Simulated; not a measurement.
```
CELL_PARAMETERS angstrom
      3.44447     0.00000     0.00000
     -1.72224     2.98300     0.00000
      0.00000     0.00000    28.22298
ATOMIC_POSITIONS crystal
  Be 0.00000 0.00000 0.99996
  S  0.00000 0.00000 0.07511
  Be 0.66667 0.33333 0.10015
  S  0.66667 0.33333 0.17492
  Be 0.33333 0.66667 0.19989
  S  0.33333 0.66667 0.27470
  Be 0.00000 0.00000 0.29967
  S  0.00000 0.00000 0.37447
  Be 0.66667 0.33333 0.39961
  S  0.66667 0.33333 0.47477
  Be 0.00000 0.00000 0.49999
  S  0.00000 0.00000 0.57511
  Be 0.66667 0.33333 0.60033
  S  0.66667 0.33333 0.67545
  Be 0.00000 0.00000 0.70049
  S  0.00000 0.00000 0.77526
  Be 0.33333 0.66667 0.80024
  S  0.33333 0.66667 0.87505
  Be 0.66667 0.33333 0.90001
  S  0.66667 0.33333 0.97482
```

Level of theory: PBE (plane waves to 420 eV, PAW). Spin–orbit coupling is left out; PBE gaps are too small against experiment. Its k-point mesh 9×9×2, Fermi–Dirac width 0.01 eV.

Which polytype is this, and how does it compare with the cubic form?

BeS 10H (hccchhhccc), stacking ACBACACABC, hexagonality 40 %, space group P3m1 (a stacking that need not occur in nature); +2.3 meV/atom against 3C, layer spacing over a = 0.8194 (ideal 0.8165).
